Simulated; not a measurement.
# Several settings converged on TaN (P3m1, 2 atoms in the cell)

```yaml
crystal:
  lattice:
    - [2.94876, 0.00000, 0.00000]
    - [-1.47438, 2.55370, 0.00000]
    - [0.00000, 0.00000, 2.89885]
  atoms:
    - { symbol: Ta, position: [0.00000, 0.00000, 0.51725] }
    - { symbol: N, position: [0.66667, 0.33333, 0.00000] }
```

Base method: PBEsol, default PAW files made with PBE (plane waves).

Base settings: basis.ecutwfc = 30.9 Ry; kpoints.mp_grid.grid = 13 13 11; hamiltonian.xc = pbesol; hamiltonian.pseudopotentials = {kind: paw} (the program's default PAW files); scf.occupations.method = fermi_dirac; scf.occupations.width = 0.0073 Ry.

The count of work is k-points × plane waves × bands × iterations; it is no time. 

**The cutoff for other potential files**

Level: DFT, PBEsol, plane waves, harder PAW files (source: dft) made with PBE.

In this ladder: hamiltonian.pseudopotentials = {kind: paw, source: dft}.

The second cell is the first with its lattice scaled by 0.98.

The mesh stays at the base's, so the ladder's end is converged at best in this setting alone.

The first pressure column holds the program's estimate of the finite-basis (Pulay) stress, which hides part of the cutoff error; the other is without it.

Only quantities that move along the ladder and can be compared are tabulated.

```csv
basis.ecutwfc,free energy less the last step's (meV/atom),energy of the compressed cell less the first (meV/atom),pressure (GPa),pressure without the Pulay estimate (GPa),count of work / last
28.7 Ry,643.68,8.70,-8.50,-42.45,0.11
35.3 Ry,182.43,10.47,-7.80,-20.36,0.15
44.8 Ry,25.97,8.49,-8.42,-10.91,0.21
54.4 Ry,2.70,8.45,-8.45,-8.78,0.29
63.9 Ry,0.72,8.42,-8.46,-8.47,0.35
76.8 Ry,0.44,8.41,-8.46,-8.48,0.47
95.9 Ry,0.15,8.40,-8.46,-8.47,0.66
127.9 Ry,0.00,8.39,-8.46,-8.47,1.0
```

Coarsest basis.ecutwfc that holds the pressure within 0.05 GPa of the last step, with all finer ones: 44.8 Ry, at 0.21 of the last step's count of work; the step before is off by 0.66 GPa.

Coarsest basis.ecutwfc that holds the energy of the compressed cell less the first within 0.2 meV/atom of the last step, with all finer ones: 44.8 Ry, at 0.21 of the last step's count of work; the step before is off by 2.1 meV/atom.

Coarsest basis.ecutwfc that holds the pressure without the Pulay estimate within 0.2 GPa of the last step, with all finer ones: 63.9 Ry, at 0.35 of the last step's count of work; the step before is off by 0.32 GPa.

The energy difference between the two cells stays within 1 meV/atom of the last step's from 44.8 Ry on, the total only from 63.9 Ry on: much of the error is common to both cells and cancels.

At the lowest cutoff the pressure without the Pulay estimate lies 34.0 GPa under the last step's, the usual sign of Pulay stress in an incomplete plane-wave basis.

**The density cutoff**

The mesh stays at the base's, so the ladder's end is converged at best in this setting alone.

Only quantities that move along the ladder and can be compared are tabulated.

| basis.ecutrho_ratio | pressure (GPa) |
|---|---|
| 2 | -8.55 |
| 3 | -8.66 |
| 4 | -8.66 |
| 5 | -8.66 |
| 6 | -8.66 |
| 8 | -8.66 |
| 10 | -8.66 |
| 12 | -8.66 |
| 16 | -8.66 |

Coarsest basis.ecutrho_ratio that holds the pressure within 0.1 GPa of the last step, with all finer ones: 3; the step before is off by 0.11 GPa.

**The relaxed cell against the cutoff**

On TaN (P-6m2, 2 atoms in the cell): atoms on their sites.

In this ladder: relax = cell and atoms.

The mesh stays at the base's, so the ladder's end is converged at best in this setting alone.

Only quantities that move along the ladder and can be compared are tabulated.

```csv
basis.ecutwfc,relaxed volume (Å³/atom),relaxation steps
15.4 Ry,10.502,14
18.4 Ry,10.588,14
21.7 Ry,10.633,11
26.1 Ry,10.632,8
30.9 Ry,10.628,8
37.1 Ry,10.628,6
46.3 Ry,10.628,6
61.7 Ry,10.628,6
```

Coarsest basis.ecutwfc that holds the relaxed volume within 0.021 Å³/atom of the last step, with all finer ones: 21.7 Ry; the step before is off by 0.040 Å³/atom.

At the lowest cutoff the cell relaxes to a volume 1.2 % smaller than at the highest. The program relaxes on a stress corrected for the finite basis.

On the base run: the starting cell comes from a database of computed structures (which also holds hypothetical and non-ambient phases and stackings), without a prior relaxation at this level. Its lattice was rescaled by up to half a per cent. One atom was moved a little off its site on purpose. Spin polarisation is off.

Keys are those of the program.
